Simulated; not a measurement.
An input (PBE, PAW, 420 eV (no spin-orbit coupling), earlier PAW set):

Input:
```yaml
crystal:
  lattice:
    - [4.911272016, 0, 0]
    - [-1.637090672, 4.6303916624, 0]
    - [0, 0, 15]
  atoms:
    - { symbol: Rb, position: [0.25, 0.25, 0.5] }
basis: { ecutwfc: 420, ecutrho_ratio: 4, xc_grid: 2, fft_grid_basis: typed }
kpoints: { mp_grid: { grid: [10, 10, 1] } }
hamiltonian:
  xc: pbe
  dispersion: none
  pseudopotentials: { paw: { folder: ./paw }, kind: paw }
scf: { occupations: { method: fermi_dirac, width: 0.05 }, convergence: { dr2_threshold: 0.0000000001 } }
relax: { f_tol: 0.01, max_steps: 50 }
output: { forces: true, stress: true }
checkpoint: { write: state.ck, write_every: 1000 }
```

Problem. Which symmetry and how many k-points will the program report, and about how many plane waves at Γ?

Solution. Space group Cmmm (ITA 65) with 8 operations, k-points 31 of 100, and 6687 plane waves at Γ.

Whether these cells are dynamically stable was not tested. The cell was made from Rb in the bcc (W type) structure (space group Im-3m, No. 229) by this change: a free-standing slab of 1 layer (1 atom, 1 a layer) is cut normal to [110], with 15 Å of vacuum and the in-plane cell held at bulk; forces were under the threshold from the start, so the atoms kept their bulk positions.
